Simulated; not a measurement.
Seebeck coefficient (μV/K, mean over directions) of n-type SnO2 (P4_2/mnm) against carrier density, the program with PBEsol, rigid bands. Computed gap 0.92 eV; densities at which minority carriers matter at this gap, or further valleys turn the trend, are left out. Conductivity mass 0.189 mₑ (harmonic mean over directions), N_c = 1.9e18 cm⁻³ at 300 K.

```
electron density  300 K  500 K
----------------  -----  -----
1e16 cm⁻³          -671   -739
1e17 cm⁻³          -473   -540
1e18 cm⁻³          -278   -344
3e18 cm⁻³          -191   -253
1e19 cm⁻³          -110   -161
3e19 cm⁻³             …    -94
1e20 cm⁻³           -29      …
3e20 cm⁻³           -16      …
1e21 cm⁻³            -9    -14
```

Some entries are withheld; supply them.


- 3e19 cm⁻³, 300 K: -59
- 1e20 cm⁻³, 500 K: -48
- 3e20 cm⁻³, 500 K: -26

Rigid bands with a gap fixed in temperature, one relaxation time for all states, no polarons or phonon drag, and whether or not such doping can be reached. Spin-orbit coupling is left out.
